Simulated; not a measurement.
A periodic model of molten germanium (Ge$_{40}$): The frame is taken from the liquid, at a set temperature of 1400 K (mean kinetic temperature of the stretch 1418 K), run with the CHGNet potential and a short-range wall. The volume is set by the preparation, not predicted. It is a model cell: composition and starting density were chosen by hand, and all elements were melted together. Levels lie close to the Fermi energy in this frame, and no moments were tried. The stretch lasted under a few ps.

```
Ge
1.0
    9.69437     0.00000     0.00000
    0.00000     9.69437     0.00000
    0.00000     0.00000     9.69437
Ge
40
Direct
  0.79468   0.09163   0.62267
  0.56914   0.04578   0.17092
  0.94384   0.52433   0.27967
  0.11590   0.79980   0.28350
  0.28000   0.05552   0.02195
  0.40630   0.43814   0.78334
  0.74660   0.97279   0.84169
  0.97810   0.54281   0.58533
  0.66773   0.76933   0.77987
  0.07712   0.90876   0.51205
  0.44053   0.19927   0.67364
  0.63389   0.62622   0.49685
  0.94086   0.01093   0.99307
  0.09273   0.12906   0.76707
  0.98906   0.24115   0.48735
  0.41090   0.68592   0.91896
  0.10794   0.81934   0.00683
  0.89465   0.29634   0.75124
  0.91197   0.70878   0.81951
  0.55110   0.56162   0.24895
  0.51494   0.48685   0.03624
  0.35410   0.97225   0.47337
  0.17012   0.12521   0.35725
  0.59124   0.33850   0.53357
  0.13512   0.42373   0.87255
  0.74998   0.50372   0.74667
  0.81005   0.74041   0.13401
  0.54181   0.26705   0.92720
  0.83705   0.78380   0.38404
  0.16274   0.27871   0.13158
  0.32359   0.32217   0.38692
  0.70104   0.15555   0.40078
  0.59876   0.91453   0.44264
  0.23565   0.91767   0.73872
  0.16189   0.63330   0.76248
  0.26233   0.58113   0.30348
  0.35340   0.69063   0.52445
  0.88744   0.52134   0.02595
  0.89741   0.28964   0.09872
  0.45770   0.80744   0.21945
```

Calculation: PBE, scalar-relativistic without spin-orbit coupling (plane waves to 420 eV, PAW). Sampling: one k-point at (1/4, 1/4, 1/4); Fermi-Dirac width 0.1 eV; no spin polarisation. One k-point is coarse where levels lie close to the Fermi energy, as here: forces can move by some tenths of an eV/Å on a denser mesh.

What static pressure (without the ions' kinetic part) does the frame have on this sampling and cutoff?

2.74 GPa

List the forces that the calculation returns.


| atom | Fx | Fy | Fz |
|---|---|---|---|
| Ge1 | 0.12 | -0.16 | 0.54 |
| Ge2 | -0.11 | -0.09 | -0.35 |
| Ge3 | 0.59 | -0.04 | 0.98 |
| Ge4 | 0.14 | -0.45 | -1.22 |
| Ge5 | 0.06 | 0.07 | 0.23 |
| Ge6 | -0.58 | 0.54 | -0.69 |
| Ge7 | 0.23 | 2.62 | 0.52 |
| Ge8 | -0.09 | -0.34 | -0.42 |
| Ge9 | -2.61 | -2.56 | -1.10 |
| Ge10 | -0.75 | 0.36 | 0.72 |
| Ge11 | -0.82 | -0.86 | 0.32 |
| Ge12 | -0.09 | -0.10 | 0.35 |
| Ge13 | 0.25 | 1.36 | 0.46 |
| Ge14 | 0.10 | 0.50 | 0.39 |
| Ge15 | -0.69 | 0.47 | 0.56 |
| Ge16 | 0.07 | 0.74 | -0.17 |
| Ge17 | 0.73 | -0.22 | 0.30 |
| Ge18 | 0.35 | -0.01 | 0.52 |
| Ge19 | 0.40 | 0.28 | 0.24 |
| Ge20 | 0.25 | 0.84 | 2.54 |
| Ge21 | 0.00 | -0.72 | -1.55 |
| Ge22 | -0.02 | 0.00 | 0.72 |
| Ge23 | -0.03 | -1.04 | -0.93 |
| Ge24 | 0.04 | 0.93 | -0.25 |
| Ge25 | 0.07 | -2.30 | 1.18 |
| Ge26 | -0.98 | 0.15 | -0.14 |
| Ge27 | -0.45 | 0.71 | 0.06 |
| Ge28 | 0.52 | -1.80 | 0.20 |
| Ge29 | 0.34 | -0.25 | 0.65 |
| Ge30 | 0.38 | 0.05 | -0.42 |
| Ge31 | 0.71 | 0.97 | 0.17 |
| Ge32 | 0.22 | 0.43 | -1.71 |
| Ge33 | 0.14 | -0.41 | -0.15 |
| Ge34 | 0.72 | -0.21 | 0.02 |
| Ge35 | 0.88 | 2.02 | -1.24 |
| Ge36 | 0.14 | -0.75 | -0.25 |
| Ge37 | 0.23 | -0.17 | 0.03 |
| Ge38 | -0.18 | 0.84 | -1.57 |
| Ge39 | -0.01 | -1.99 | 0.67 |
| Ge40 | -0.27 | 0.62 | -0.18 |
(forces in eV/Å)
